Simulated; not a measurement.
What Ag → Rh does to Ag

Base system: Ag in the hcp (Mg type) structure (space group P6_3/mmc, No. 194; a = 2.903 Å, c = 4.750 Å).

One thing is altered: Rh takes the place of Ag on all its sites, then cell and atoms are relaxed.

All numbers come from r2SCAN, PAW, 500 eV (no spin-orbit coupling), earlier PAW set. Settings: 20×20×11 k-points, 0.05 eV Fermi–Dirac smearing, for the changed cell.

The volume per atom falls by 3.57 Å³ (17.34 Å³ → 13.77 Å³) and the density increases by 2.08 g/cm³, from 10.33 g/cm³ to 12.41 g/cm³. The c/a ratio drops by 0.024 (1.636 → 1.612; a rough figure, since the c/a of hcp Ag shifts by about as much between 13×13×7 and the final 18×18×10 k-points) and the space group is still P6_3/mmc (No. 194). The shortest interatomic distance shrinks by 0.2246 Å to 2.679 Å and the band gap remains zero.

Stability against distortions was not tested. For Rh in this form, whether it has been made was not checked. The final runs are not spin-polarised. Rh has a high density of states at the Fermi level and may be magnetic at this level. This is not the structure that Rh has at room temperature and ambient pressure. This is not the structure that Ag has at room temperature and ambient pressure.
